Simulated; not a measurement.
# A self-consistent single point of La₃Al (Pm-3m, 4 atoms in the cell) with the unnamed code

Level of theory: PBEsol, PAW files made with PBE (plane waves; the unnamed code).

The input file:

Unnamed-code input:
```yaml
# La3Al
crystal:
  lattice:
    - [4.977450, 0.000000, 0.000000]
    - [0.000000, 4.977450, 0.000000]
    - [0.000000, 0.000000, 4.977450]
  atoms:
    - { symbol: La, position_ang: [0.000000, 2.488725, 2.488725] }
    - { symbol: La, position_ang: [2.488725, 0.000000, 2.488725] }
    - { symbol: La, position_ang: [2.488725, 2.488725, 0.000000] }
    - { symbol: Al, position_ang: [0.000000, 0.000000, 0.000000] }
basis:
  ecutwfc: 420.0 eV
kpoints:
  mp_grid:
    grid: [9, 9, 9]
hamiltonian:
  xc: pbesol
  pseudopotentials:
    paw: { folder: ./paw }
    kind: paw
scf:
  occupations:
    method: gaussian
    width: 0.2 eV
output:
  forces: true
  eigenvalues: true
  stress: true
```

The program printed (abridged):

```
WARN dft: RAYON_NUM_THREADS=1 ignored (pool sized by the plan → 1); use --threads N
Pseudopotentials: kind: paw
Pseudopotential: La, paw, valence charge 11
Pseudopotential: Al, paw, valence charge 3
Crystal: 4 atoms, lattice volume = 123.316 Å³
Basis set: ecut = 420 eV, 2469 PW (Γ), exchange–correlation on 72×72×72 points (8 copies of the dense FFT grid, shifted against one another)
Bands: 22, of which v1, the nominal top of the filled ones, is band 18 counted from 1 (17 counted from 0)
Symmetry: 48 space group operations
Space group: Pm-3m (ITA 221), of the structure as read, at distance tolerance 5.0e-5 Å
k-points: 35 of 729
PAW frozen core: La, regenerated for the run's functional, and the local potential with it
PAW frozen core: Al, regenerated for the run's functional, and the local potential with it
Initial density: superposition of atomic densities (chi_scale 0.1, normalization cell, long waves kept (reshape's long-wave potential 0.00 eV rms))
Initial wavefunctions: pseudopotential atomic-orbital guess
Eigensolver: davidson
Functional: x = pbesol(κ = 0.804, μ = 0.12345679012345678), c = pbesol(β = 0.046)
SCF iter   1: F=—  HF=-19010.230193 eV  |F-HF|=—  |Δ(HF+E_count)|=         —  Δρ=2.50e-2  dr2=1.45e0  ethr=3.10e-3  ⟨swp⟩=5.1  Hψ=3785  notcnv=0
all-band conjugate gradients solve this SCF's bands
preconditioner: auto → Kerker (q_TF=auto, 2.222 Å⁻¹)
SCF iter   2: F=—  HF=-19009.924687 eV  |F-HF|=—  |Δ(HF+E_count)|=   3.06e-1  Δρ=1.42e-2  dr2=5.00e-1  ethr=3.10e-3  ⟨swp⟩=3.0  Hψ=1204  notcnv=0
SCF iter   3: F=—  HF=-19009.750178 eV  |F-HF|=—  |Δ(HF+E_count)|=   1.75e-1  Δρ=2.37e-3  dr2=6.89e-3  ethr=1.39e-3  ⟨swp⟩=4.4  Hψ=1625  notcnv=0
SCF iter   4: F=—  HF=-19009.749512 eV  |F-HF|=—  |Δ(HF+E_count)|=   6.66e-4  Δρ=7.67e-4  dr2=1.05e-3  ethr=1.91e-5  ⟨swp⟩=2.3  Hψ=1820  notcnv=0
SCF iter   5: F=—  HF=-19009.749251 eV  |F-HF|=—  |Δ(HF+E_count)|=   2.61e-4  Δρ=1.98e-4  dr2=8.06e-5  ethr=2.91e-6  ⟨swp⟩=2.5  Hψ=1415  notcnv=0
SCF iter   6: F=—  HF=-19009.749233 eV  |F-HF|=—  |Δ(HF+E_count)|=   1.77e-5  Δρ=2.38e-5  dr2=1.34e-6  ethr=2.24e-7  ⟨swp⟩=2.7  Hψ=1428  notcnv=0
SCF iter   7: F=-19009.749233 eV  HF=-19009.749233 eV  |F-HF|=2.05e-8  |Δ(HF+E_count)|=   3.58e-7  Δρ=5.22e-6  dr2=4.56e-8  ethr=2.78e-10  ⟨swp⟩=9.7  Hψ=4948  notcnv=0
SCF 1 converged in 7 iterations: F = -19009.749233 eV  dr2 = 4.56e-8
SCF converged after 7 iterations
Free energy (F): -19009.749233 eV
Harris-Foulkes:  -19009.749233 eV  (|F-HF|=2.05e-8)
Internal energy: -19009.643738 eV  (E = F + TS)
E sigma→0 (E₀):  -19009.696485 eV
Entropy (-TS):   -0.105495 eV (-26.374 meV/atom)
Fermi energy:    10.666821 eV
--- Per-component energies (eV) ---
  E_band       = -121.563566
  E_kinetic    = 582.375698
  E_local      = -1024.676942  (includes V_loc(G=0)·N_el)
  E_nonlocal   = 275.501473
  E_hartree    = 366.757086
  E_xc         = -462.923757
  E_vxc        = -463.535512  (∫ρ·V_xc dr)
  E_paw        = -16441.899758  (= ΣΔE_a)
  E_vpaw       = -224.739925  (= ΣTr[D̂ρ^β])
  E_aug_tail   = -0.000004  (compensation charges beyond the density's cutoff)
  E_ewald      = -2305.303782
  E_core_change = 0.526248  (= ΣΔE_core)
  E_smearing   = -0.105495  (= −TS)
  E_closure    = 0.000000  (closes the sum)
  Σ components = -19009.749233   (vs F -19009.749233, Δ=0.00e0)
--- Forces (eV/Å), atoms counted from 1 ---
  atom   1  La     0.00000000    -0.00000000     0.00000000
   [... zero for the other atoms too ...]
  max |Σ_I F_I| component: 1.38e-28 eV/Å
--- Stress (GPa, compression-positive) ---
       -2.184896      -0.000000       0.000000
        0.000000      -2.184896       0.000000
        0.000000       0.000000      -2.184896
  P = ⅓ Tr σ = -2.1849 GPa (-21.849 kbar)
  The stress holds the Pulay correction. Without it, at fixed plane waves, as pw.x and ABINIT print it: P = -2.1929 GPa
--- Band table (eV; the first three rows and the last of 35) ---
  k-point 0: bands = ["-22.0615", "-21.6686", "-21.6686", "-6.3730", "-6.3730", "-6.3730", "-5.3596", "-5.3596", "-5.3596", "-4.8651", "-4.8651", "-4.8651", "5.2835", "7.9561", "9.5810", "9.5810", "9.6737", "9.6737", "9.6737", "11.4975", "11.4975", "11.4975"]
  k-point 1: bands = ["-22.0513", "-21.6794", "-21.6684", "-6.3493", "-6.3493", "-6.3378", "-5.3710", "-5.3710", "-5.3668", "-4.9247", "-4.8856", "-4.8856", "5.3847", "8.0843", "9.5118", "9.7117", "9.7123", "9.7330", "9.7330", "11.4130", "11.4566", "11.4566"]
  k-point 2: bands = ["-22.0224", "-21.7099", "-21.6678", "-6.2833", "-6.2833", "-6.2340", "-5.4084", "-5.4084", "-5.3849", "-5.0892", "-4.9349", "-4.9349", "5.6679", "8.4420", "9.2337", "9.8176", "9.8628", "9.8628", "10.0852", "11.3710", "11.4293", "11.4293"]…
  k-point 34: bands = ["-21.8052", "-21.7932", "-21.7932", "-6.9046", "-6.2185", "-6.2119", "-6.2119", "-4.9637", "-4.9637", "-4.8609", "-4.8609", "-4.8579", "5.8322", "9.4384", "9.6051", "9.6051", "10.8357", "10.9766", "10.9766", "11.9117", [...]
```

The run converged in 7 iterations.

The starting cell comes from a database of computed structures (which also holds hypothetical and non-ambient phases and stackings), without a prior relaxation at this level. The unnamed code's pressure includes its estimate of the finite-basis (Pulay) stress.
